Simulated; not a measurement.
# A computed series for AlN: response to strain

Take AlN in the wurtzite structure (space group P6_3mc, No. 186) as the base.

```
CELL_PARAMETERS angstrom
      3.11381     0.00000     0.00000
     -1.55691     2.69664     0.00000
      0.00000     0.00000     4.98335
ATOMIC_POSITIONS crystal
  Al 0.33333 0.66667 0.00000
  Al 0.66667 0.33333 0.50000
  N  0.33333 0.66667 0.38200
  N  0.66667 0.33333 0.88200
```

Cartesian axes are those of the cell as printed.

Strains are applied to the cell and any free atomic positions relax.

Level of theory: PBEsol, PAW, cutoff 420 eV, spin-orbit coupling left out.

Notes on the quantities. energy relative to the base: free energy F.

```tsv
uniaxial strain ε_zz (%)	energy relative to the base (meV/atom)
0	0.0
0.6	0.4
1.2	?
1.8	3.7
3	10.3
```

Question: Fit ΔE = Aε² + Bε³ (ε in %) to the rows shown and predict the withheld row.

Answer: Least squares on the printed values gives A = 1.14 and B = 0.0026 meV/atom (largest residual 0.0 meV/atom); this predicts 1.6 meV/atom, and the run gives 1.6 meV/atom, in agreement.

No phonon test of stability was made.
